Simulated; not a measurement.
Starting geometry of a relaxation of a model of amorphous Ga₂₄O₃₆, as a machine-learned potential (CHGNet) and a short ab initio anneal left it, thermal displacements included (the thermostat lags, so the frame can be far hotter than the set 300 K). It is a model cell: composition and starting density were chosen by hand, and all elements were melted together.

```
CELL_PARAMETERS angstrom
      9.30639     0.00000     0.00000
      0.00000     9.30639     0.00000
      0.00000     0.00000     9.30639
ATOMIC_POSITIONS crystal
  Ga 0.91552 0.22924 0.14279
  Ga 0.04703 0.88276 0.25469
  Ga 0.67108 0.70872 0.29807
  Ga 0.83911 0.92546 0.98642
  Ga 0.97222 0.53628 0.27321
  Ga 0.31723 0.09739 0.80604
  Ga 0.65314 0.94716 0.74297
  Ga 0.43055 0.43415 0.48619
  Ga 0.40199 0.56676 0.11227
  Ga 0.58440 0.16375 0.02579
  Ga 0.37705 0.88324 0.27610
  Ga 0.04789 0.25523 0.43129
  Ga 0.77510 0.49625 0.03212
  Ga 0.17857 0.79949 0.97512
  Ga 0.00335 0.08660 0.76936
  Ga 0.06338 0.64181 0.54790
  Ga 0.43286 0.73236 0.55685
  Ga 0.77136 0.32476 0.56712
  Ga 0.53963 0.56885 0.81458
  Ga 0.82924 0.01390 0.42118
  Ga 0.49864 0.08964 0.48005
  Ga 0.31607 0.22654 0.19411
  Ga 0.21290 0.39867 0.69269
  Ga 0.87160 0.58479 0.74951
  O  0.11388 0.22455 0.22567
  O  0.67997 0.01149 0.54248
  O  0.25978 0.59363 0.52814
  O  0.75677 0.88836 0.28849
  O  0.18031 0.94567 0.84267
  O  0.92627 0.19035 0.60220
  O  0.85131 0.21126 0.34383
  O  0.63992 0.96962 0.95501
  O  0.37891 0.41417 0.25608
  O  0.42106 0.45638 0.69955
  O  0.37401 0.90744 0.47096
  O  0.16641 0.21490 0.78827
  O  0.44454 0.08573 0.27888
  O  0.76985 0.55382 0.23685
  O  0.56888 0.29291 0.47560
  O  0.85238 0.95948 0.78254
  O  0.48226 0.07187 0.69868
  O  0.39083 0.15886 0.00179
  O  0.94367 0.44353 0.44372
  O  0.72494 0.42964 0.72046
  O  0.23437 0.29803 0.51959
  O  0.55469 0.63256 0.44947
  O  0.73142 0.28438 0.05700
  O  0.06004 0.51926 0.72901
  O  0.77188 0.65840 0.90510
  O  0.95955 0.43853 0.08957
  O  0.97082 0.80642 0.07462
  O  0.21931 0.91122 0.15865
  O  0.94752 0.10342 0.97834
  O  0.48666 0.73178 0.19343
  O  0.02757 0.00107 0.41146
  O  0.89727 0.72509 0.59829
  O  0.54220 0.47237 0.97455
  O  0.06563 0.69242 0.32836
  O  0.55023 0.75844 0.72745
  O  0.28851 0.65448 0.96595
```

Level of theory: PBE, scalar-relativistic without spin-orbit coupling (plane waves to 420 eV, PAW). Sampling: the zone centre alone; Fermi-Dirac width 0.02 eV; no spin polarisation. The cell may change its shape at fixed volume.

Bonds are counted up to Ga-Ga 2.68 Å, Ga-O 2.34 Å, O-O 1.58 Å. Two cations that share two anions don't count as bonded, nor two that share one unless they lie closer than Ga-Ga 2.61 Å.

Task: What does the relaxation do?

Result: The energy falls by 115 meV/atom in 18 steps, and the largest force component goes from 3.09 to 0.012 eV/Å. The run converged. Stress components of up to 2.0 GPa stay. Mean coordination at one set of cut-offs (metal atoms count anions alone where O, N, F or Cl are present): Ga 4.29 to 4.38, O 2.86 to 2.92.

Task: How do the atoms move (Å, apart from the cell's own change and a common shift)?

Result: 
```
atom     dx     dy     dz
----  -----  -----  -----
O60   -0.33  -0.23   0.60
O37    0.29   0.19  -0.55
Ga21   0.10   0.09   0.61
Ga12   0.23  -0.35  -0.43
O28    0.43  -0.19   0.38
Ga15  -0.45   0.31   0.07
Ga14  -0.05   0.06   0.51
O29    0.20  -0.36   0.25
O57    0.04   0.47  -0.02
O49    0.44   0.00   0.10
O30   -0.42   0.05   0.08
O44    0.00   0.41  -0.14
Ga19   0.05  -0.24  -0.34
O31    0.18  -0.24  -0.29
O56    0.41   0.06   0.02
Ga6   -0.15  -0.13   0.37
Ga16   0.08  -0.25  -0.30
Ga5   -0.37  -0.07  -0.10
Ga8   -0.15   0.11  -0.34
Ga20   0.07   0.10   0.36
O42    0.01   0.34  -0.17
O38   -0.28   0.14  -0.20
O26   -0.12  -0.30   0.18
Ga2   -0.23  -0.11   0.26
Ga4    0.05  -0.32  -0.17
Ga10  -0.05  -0.32   0.16
O27    0.17   0.19  -0.26
Ga11   0.14   0.32  -0.04
O48    0.01  -0.18  -0.30
Ga22   0.15   0.17  -0.26
O41   -0.08  -0.03   0.33
O52   -0.03   0.03   0.34
Ga24   0.20   0.26  -0.04
O54    0.10   0.26   0.17
O34   -0.14  -0.21  -0.20
O45   -0.03   0.08  -0.31
O36   -0.10  -0.20  -0.23
O25    0.20   0.06  -0.23
Ga18  -0.02   0.27  -0.13
Ga7   -0.20  -0.14   0.17
O35    0.19   0.21  -0.05
Ga23  -0.06  -0.23  -0.16
O59   -0.27  -0.10   0.00
O33    0.21   0.14  -0.11
O55    0.15   0.07   0.20
O40   -0.09  -0.23  -0.06
Ga13  -0.24  -0.01   0.00
O51    0.02   0.16   0.18
Ga9    0.11   0.20   0.00
Ga1    0.02   0.02  -0.22
Ga3   -0.08   0.07   0.17
O32   -0.02  -0.16   0.11
O46    0.07  -0.12   0.13
O58   -0.05  -0.14  -0.02
O47   -0.11  -0.04  -0.09
Ga17  -0.01   0.14  -0.03
O39    0.07  -0.04   0.10
O43   -0.11  -0.01  -0.02
O53   -0.08  -0.01  -0.05
O50   -0.08   0.00   0.05
```
